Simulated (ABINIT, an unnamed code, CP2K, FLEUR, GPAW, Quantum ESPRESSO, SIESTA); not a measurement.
## Te2Pt (P-3m1, 3 atoms in the cell) computed with different codes at matched settings

Self-consistent single point.

```yaml
crystal:
  lattice:
    - [4.03564, 0.00000, 0.00000]
    - [-2.01782, 3.49497, 0.00000]
    - [0.00000, 0.00000, 5.46310]
  atoms:
    - { symbol: Te, position: [0.66667, 0.33333, 0.75086] }
    - { symbol: Te, position: [0.33333, 0.66667, 0.24914] }
    - { symbol: Pt, position: [0.00000, 0.00000, 0.00000] }
```

All programs got the same cell, k-point mesh and kind of occupations (in the unnamed code's words: kpoints.mp_grid.grid = 9 9 6; scf.occupations.method = fermi_dirac; scf.occupations.width = 0.1 eV); potentials, basis and cutoffs are each program's usual ones.

```csv
code,model,pressure (GPa),largest force (eV/Å),k-points,cutoff
GPAW,"PBE, GPAW PAW datasets PBE (gpaw-data 1.0.1)",2.00,0.241,62,550 eV
FLEUR,"PBE, all-electron FLAPW (FLEUR), scalar-relativistic valence",–,0.310,62,Kmax 4.2 1/bohr
SIESTA,"GGA PBE, numerical atomic orbitals DZP, PseudoDojo PBE standard norm-conserving potentials (rewritten from UPF to PSML)",3.00,0.615,248,grid 400 Ry
unnamed code,"PBE, PAW files",2.57,0.289,62,default
CP2K,"PBE, GPW, DZVP-MOLOPT-SR-GTH basis, GTH-PBE potentials (GTH_POTENTIALS)",4.64,0.555,244,grid 500 Ry
Quantum ESPRESSO,"PBE, SSSP 1.1.2 efficiency (PBE) pseudopotentials",3.34,0.460,62,40 Ry
ABINIT,"PBE, norm-conserving pseudopotentials (PseudoDojo nc-sr-05 PBE standard)",2.48,0.283,62,1143 eV
```

A dash marks a value that a program does not give, or that is left out as unsure.

The spread over the programs that give each value: pressure within 2.64 GPa; largest force within 0.374 eV/Å.

The starting cell comes from a database of computed structures (which also holds hypothetical and non-ambient phases and stackings), without a prior relaxation at this level. Its lattice was rescaled by a random factor within 2.5 % of one. On the unnamed code's run: Spin-orbit coupling is off. Spin polarisation is off.

Question: Why do the programs differ, and what cannot be compared?

Answer: Differences of this kind can come from the potentials, where these differ, and from what each basis and cutoff leave unconverged. The valence holds different numbers of electrons (GPAW 28, FLEUR 48, SIESTA 50, the unnamed code 50, CP2K 30, Quantum ESPRESSO 28, ABINIT 50). The zero of total energies and Fermi levels follows the potentials and each program's conventions, so they are not compared here. SIESTA and CP2K use small atom-centred bases, whose incompleteness enters pressures, forces and empty levels differently from a plane-wave cutoff. FLEUR treats all electrons, but the usual bases taken here (sphere radii, linearisation, local orbitals, empty states) were not tested for convergence, so the values are no reference for the others. The unnamed code's pressure is given at a fixed set of plane waves, as the other plane-wave codes print theirs; with its correction for the finite basis it is 2.61 GPa. The programs reduce the same mesh by symmetry to different extents, which changes the work and not the result.

Left out of this page: Elk (not drawn, or without a comparable value).

Keys are those of the unnamed code.
